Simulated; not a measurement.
Consider TiSi2 (space group Cmcm, No. 63).

```
TiSi2
1.0
    1.75733    -6.67455     0.00000
    1.75733     6.67455     0.00000
    0.00000     0.00000     3.55702
Si Ti
4 2
Direct
  0.93997   0.06003   0.75000
  0.06003   0.93997   0.25000
  0.25043   0.74957   0.75000
  0.74957   0.25043   0.25000
  0.60249   0.39751   0.75000
  0.39751   0.60249   0.25000
```

The other end (x = 1) is TiS$_{2}$ (space group Cmcm, No. 63; a hypothetical phase, not in the database extracts checked): 14.48 Å³/atom, gap zero; this end may not be an ambient phase.

Computed with plane-wave PAW DFT at the PBEsol level (unnamed code 420 eV), spin-orbit coupling left out, earlier PAW set.

For the base:

| Property | Value |
|---|---|
| Volume per atom | 13.91 Å³ |

Perturbation: S replaces 37.5 % of the Si, ordered in a cell of 12 atoms (starting symmetry Cm) and fully relaxed.

Tabulated Pauling electronegativity and covalent radius: Si 1.90, 1.11 Å; S 2.58, 1.05 Å.

Starting cell:

```
CELL_PARAMETERS angstrom
     -3.53271     0.00000     0.00000
      1.76635    -6.70881     0.00000
      0.00000     0.00000     7.15055
ATOMIC_POSITIONS crystal
  S  0.93997 0.87994 0.37500
  Si 0.93997 0.87994 0.87500
  S  0.06003 0.12006 0.12500
  Si 0.06003 0.12006 0.62500
  Si 0.25043 0.50085 0.37500
  Si 0.25043 0.50085 0.87500
  S  0.74957 0.49915 0.12500
  Si 0.74957 0.49915 0.62500
  Ti 0.60249 0.20498 0.37500
  Ti 0.60249 0.20498 0.87500
  Ti 0.39751 0.79502 0.12500
  Ti 0.39751 0.79502 0.62500
```

**Question.** What happens to the mixing energy and volume per atom?

**Answer.** The mixing energy amounts to +0.05 eV/atom (to 0.01 eV only: unlike meshes or grids) (against an end that may be hypothetical); the volume per atom increases by 0.82 Å³, from 13.91 Å³ to 14.73 Å³.

These are small ordered cells, not random alloys; other orderings at the same x differ. Stability against distortions was not tested. All final runs are without spin polarisation. TiS2 changed shape or symmetry markedly on relaxing and may have left the parent's structure type. TiS2 has a high density of states at the Fermi level and may be magnetic at this level. Under x(S) = 0.375, 12 atoms, Cm the cell changed shape so far that it is another structure.
